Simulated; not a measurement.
System: chalcopyrite LiInTe2. Method: LDA (PAW).

Input file:

Input:
```yaml
crystal:
  lattice:
    - [-3.1774160563, 3.1774160563, 6.2762690007]
    - [3.1774160563, -3.1774160563, 6.2762690007]
    - [3.1774160563, 3.1774160563, -6.2762690007]
  atoms:
    - { symbol: Li, position: [0.0, 0.0, 0.0] }
    - { symbol: Li, position: [0.75, 0.25, 0.5] }
    - { symbol: In, position: [0.5, 0.5, 0.0] }
    - { symbol: In, position: [0.25, 0.75, 0.5] }
    - { symbol: Te, position: [0.875, 0.887449301, 0.512449301] }
    - { symbol: Te, position: [0.112550699, 0.625, -0.012449301] }
    - { symbol: Te, position: [0.375, 0.362550699, 0.487550699] }
    - { symbol: Te, position: [0.637449301, 0.125, 1.012449301] }
basis:
  ecutwfc: 520
  ecutrho_ratio: 4
  xc_grid: 2
kpoints:
  mp_grid: { grid: [8, 8, 8] }
hamiltonian:
  xc: lda
  dispersion: none
  pseudopotentials: { kind: paw }
scf:
  occupations: { method: fermi_dirac, width: 0.01 }
output:
  forces: true
  stress: true
  eigenvalues: true
relax:
  f_tol: 0.004
  escape_saddle: false
  max_steps: 80
  cell: { stress_tol: 0.02, fix: [volume] }
```

Excerpt of the program's output:

```
Relaxation: its limit of steps is 80 (relax.max_steps)
Crystal: 8 atoms, lattice volume = 253.460 Å³
Basis set: ecut = 520 eV, 6851 PW (Γ), exchange–correlation on 120×120×120 points (8 copies of the dense FFT grid, shifted against one another)
Bands: 58, of which v1, the nominal top of the filled ones, is band 48 counted from 1 (47 counted from 0)
Symmetry: 8 space group operations
Space group: I-42d (ITA 122), of the structure as read, at distance tolerance 6.3e-5 Å
k-points: 59 of 512 (time reversal used)
Functional: x = slater, c = lda
SCF iter   1: F=—  HF=-38631.123034 eV  |F-HF|=—  |Δ(HF+E_count)|=         —  Δρ=5.55e-3  dr2=4.34e-2
SCF iter   2: F=—  HF=-38631.101304 eV  |F-HF|=—  |Δ(HF+E_count)|=   2.17e-2  Δρ=2.40e-3  dr2=7.72e-3
  ...
SCF 1 converged in 7 iterations: F = -38631.098517 eV  dr2 = 7.78e-9
Crystal: 8 atoms, lattice volume = 253.460 Å³
Initial density: handed on by an earlier stage of this run
SCF 2 converged in 5 iterations: F = -38631.093629 eV  dr2 = 6.69e-8
Crystal: 8 atoms, lattice volume = 253.460 Å³
Basis set: ecut = 520 eV, 6835 PW (Γ), exchange–correlation on 120×120×120 points (8 copies of the dense FFT grid, shifted against one another)
SCF 3 converged in 8 iterations: F = -38631.101476 eV  dr2 = 1.13e-11
Crystal: 8 atoms, lattice volume = 253.460 Å³
SCF iter   4: F=—  HF=-38631.101476 eV  |F-HF|=—  |Δ(HF+E_count)|=  2.91e-11  Δρ=1.04e-7  dr2=1.45e-11
SCF iter   5: F=-38631.101476 eV  HF=-38631.101476 eV  |F-HF|=1.46e-11  |Δ(HF+E_count)|=  7.28e-12  Δρ=2.34e-8  dr2=7.73e-13
SCF 4 converged in 5 iterations: F = -38631.101476 eV  dr2 = 7.73e-13
SCF converged after 5 iterations
Free energy (F): -38631.101476 eV
Internal energy: -38631.101476 eV  (E = F + TS)
E sigma→0 (E₀):  -38631.101476 eV
Fermi energy:    5.932788 eV
--- Forces (eV/Å), atoms counted from 1 ---
  atom   1  Li     0.00000000     0.00000000     0.00000000
  atom   2  Li     0.00000000    -0.00000000     0.00000000
  atom   3  In    -0.00000000    -0.00000000     0.00000000
  atom   4  In    -0.00000000     0.00000000     0.00000000
  atom   5  Te    -0.00125562     0.00000000     0.00000000
  atom   6  Te     0.00000000     0.00125562    -0.00000000
  atom   7  Te     0.00125562    -0.00000000     0.00000000
  atom   8  Te     0.00000000    -0.00125562    -0.00000000
--- Stress (GPa, compression-positive) ---
       -0.536560      -0.000000      -0.000000
       -0.000000      -0.536560      -0.000000
        0.000000      -0.000000      -0.565753
  P = ⅓ Tr σ = -0.5463 GPa (-5.463 kbar)
```

The cell is one volume of an energy–volume scan, off the minimum.

The PAW data were made under PBE.
